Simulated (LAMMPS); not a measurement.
Molecular dynamics of a melt made from Au (fcc) with 50 % of Au sites Pt, 4000 atoms, at 1600 K and 0 GPa, brought to that temperature within a few picoseconds.

Level of theory: classical MD, pair style eam, the elements' _u3.eam files (universal-3 set of Foiles, Baskes and Daw), run in LAMMPS.

| angle (°) | probability per degree, Au-Au-Pt | probability per degree, Pt-Au-Pt | probability per degree, Au-Au-Au |
|---|---|---|---|
| 31.50 | 0.0000 | 0.0001 | 0.0000 |
| 34.50 | 0.0001 | 0.0003 | 0.0001 |
| 37.50 | 0.0007 | 0.0017 | 0.0006 |
| 40.50 | 0.0029 | 0.0045 | 0.0023 |
| 43.50 | 0.0061 | 0.0079 | 0.0053 |
| 46.50 | 0.0092 | 0.0109 | 0.0087 |
| 49.50 | 0.0118 | 0.0128 | 0.0117 |
| 52.50 | 0.0129 | 0.0136 | 0.0136 |
| 55.50 | 0.0129 | 0.0141 | 0.0136 |
| 58.50 | 0.0123 | 0.0128 | 0.0134 |
| 61.50 | 0.0111 | 0.0114 | 0.0120 |
| 64.50 | 0.0096 | 0.0094 | 0.0105 |
| 67.50 | 0.0086 | 0.0083 | 0.0092 |
| 70.50 | 0.0072 | 0.0072 | 0.0080 |
| 73.50 | 0.0067 | 0.0066 | 0.0074 |
| 76.50 | 0.0067 | 0.0063 | 0.0069 |
| 79.50 | 0.0066 | 0.0062 | 0.0071 |
| 82.50 | 0.0068 | 0.0067 | 0.0072 |
| 85.50 | 0.0073 | 0.0074 | 0.0075 |
| 88.50 | 0.0079 | 0.0080 | 0.0077 |
| 91.50 | 0.0085 | 0.0081 | 0.0081 |
| 94.50 | 0.0095 | 0.0092 | 0.0090 |
| 97.50 | 0.0100 | 0.0095 | 0.0093 |
| 100.5 | 0.0103 | 0.0095 | 0.0098 |
| 103.5 | 0.0105 | 0.0098 | 0.0104 |
| 106.5 | 0.0103 | 0.0100 | 0.0099 |
| 109.5 | 0.0103 | 0.0093 | 0.0099 |
| 112.5 | 0.0099 | 0.0096 | 0.0095 |
| 115.5 | 0.0092 | 0.0089 | 0.0090 |
| 118.5 | 0.0088 | 0.0085 | 0.0084 |
| 121.5 | 0.0084 | 0.0080 | 0.0083 |
| 124.5 | 0.0074 | 0.0073 | 0.0074 |
| 127.5 | 0.0071 | 0.0071 | 0.0073 |
| 130.5 | 0.0067 | 0.0062 | 0.0067 |
| 133.5 | 0.0063 | 0.0060 | 0.0064 |
| 136.5 | 0.0061 | 0.0058 | 0.0058 |
| 139.5 | 0.0059 | 0.0056 | 0.0057 |
| 142.5 | 0.0053 | 0.0053 | 0.0056 |
| 145.5 | 0.0053 | 0.0052 | 0.0051 |
| 148.5 | 0.0049 | 0.0045 | 0.0050 |
| 151.5 | 0.0046 | 0.0044 | 0.0045 |
| 154.5 | 0.0043 | 0.0039 | 0.0039 |
| 157.5 | 0.0038 | 0.0039 | 0.0036 |
| 160.5 | 0.0030 | 0.0032 | 0.0032 |
| 163.5 | 0.0029 | 0.0027 | 0.0027 |
| 166.5 | 0.0023 | 0.0022 | 0.0023 |
| 169.5 | 0.0019 | 0.0016 | 0.0017 |
| 172.5 | 0.0012 | 0.0011 | 0.0013 |
| 175.5 | 0.0008 | 0.0006 | 0.0006 |
| 178.5 | 0.0002 | 0.0003 | 0.0002 |

Read from the full data:
- state found: liquid
- most common Au-Au-Pt angle: in the 3° bin centred on 52.5° (mean of all 96°)
- most common Pt-Au-Pt angle: in the 3° bin centred on 55.5° (mean of all 94°)
- most common Au-Au-Au angle: in the 3° bin centred on 55.5° (mean of all 96°)
- the bins at 52.5° and 55.5° are nearly level in all three curves, so the peak positions don't differ meaningfully

Caution: a run this short can hold a crystal over, or a liquid under, the potential's melting point.
